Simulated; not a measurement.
A computed series for Li2S: response to strain

The parent structure is Li₂S in the anti-fluorite structure (space group Fm-3m, No. 225; a = 5.706 Å). Axes: x, y, z lie along the cube axes.

Strains are applied to the cell and any free atomic positions relax; under biaxial strain the out-of-plane vector relaxes too.

All numbers come from an electronic-structure code, PBE, PAW, cutoff 420 eV, no SOC.

Notes on the quantities. energy relative to the base: free energy F.

```json
[
 {"biaxial strain, plane normal [111], relaxed out of plane (%)": "-2.5", "energy relative to the base (meV/atom)": "6.2"},
 {"biaxial strain, plane normal [111], relaxed out of plane (%)": "-2.08", "energy relative to the base (meV/atom)": "4.2"},
 {"biaxial strain, plane normal [111], relaxed out of plane (%)": "-1.67", "energy relative to the base (meV/atom)": "2.7"},
 {"biaxial strain, plane normal [111], relaxed out of plane (%)": "-1.25", "energy relative to the base (meV/atom)": "1.5"},
 {"biaxial strain, plane normal [111], relaxed out of plane (%)": "-0.83", "energy relative to the base (meV/atom)": "?"},
 {"biaxial strain, plane normal [111], relaxed out of plane (%)": "-0.42", "energy relative to the base (meV/atom)": "0.2"},
 {"biaxial strain, plane normal [111], relaxed out of plane (%)": "0", "energy relative to the base (meV/atom)": "0.0"}
]
```

Problem. Fit ΔE = Aε² + Bε³ (ε in %) to the rows shown and predict the withheld row.

Solution. Least squares on the printed values gives A = 0.916 and B = -0.030 meV/atom (largest residual 0.0 meV/atom); this predicts 0.6 meV/atom, and the run gives 0.7 meV/atom, in agreement.

Whether these cells are dynamically stable was not tested.
